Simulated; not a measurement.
## By hand: energy of the reaction between neutral defects in MgO (rock salt, Fm-3m)

This concerns the energy of the reaction between neutral defects in MgO (rock salt, Fm-3m). Reaction: cell B → cell A + Mg (hcp). A negative value means that the right-hand side lies lower.

A: a supercell of 64 sites of MgO (rock salt, Fm-3m) with B on a Mg site (6 O at 2.10 Å); an odd number of electrons; spin state with PBE: net moment 1.0 μB a cell.

B: a supercell of 64 sites of MgO (rock salt, Fm-3m) with B off the lattice sites (1 O at 1.28 Å); an odd number of electrons; spin state with PBE: net moment 1.0 μB a cell.

The program with PAW potentials; structures come from PBE relaxations, nuclei static, no net charge. The program runs with its PAW set soft_1. Other levels take these structures. The lattices are those relaxed with PBE, so at other levels the solids can be strained. Larger cells are relaxed from a start prepared with the learned potential CHGNet, on a coarser mesh till forces fall under 0.03 eV/Å, which some starts already meet. A dispersion term (D3(BJ), or D4 for r2SCAN) was computed beside these levels and is taken off wherever the name lacks it. Space groups of crystals are read within 0.01 Å. No search over spin orders was made beyond those shown. Cell A has symmetry Pm-3m within 0.02 Å and got no random move, so less symmetric positions, which may lie lower, weren't tried.

Total energies of the cells in eV, at zero smearing width. They compare only within one column; the weights balance every element.

```
cell         atoms  weight        r2SCAN
-----------  -----  ------  ------------
A: MgO:B_Mg     64      +1  -78167.71277
B: MgO:B_i      65      −1  -80095.03395
Mg (hcp)         2    +1/2   -3852.80982
```

r2SCAN: (-78167.71277) − (-80095.03395) + 1/2 × (-3852.80982) = 0.916 eV.

What follows from the r2SCAN value: Per mole of the reaction as written, 0.916 eV × 96.485 = 88.4 kJ.
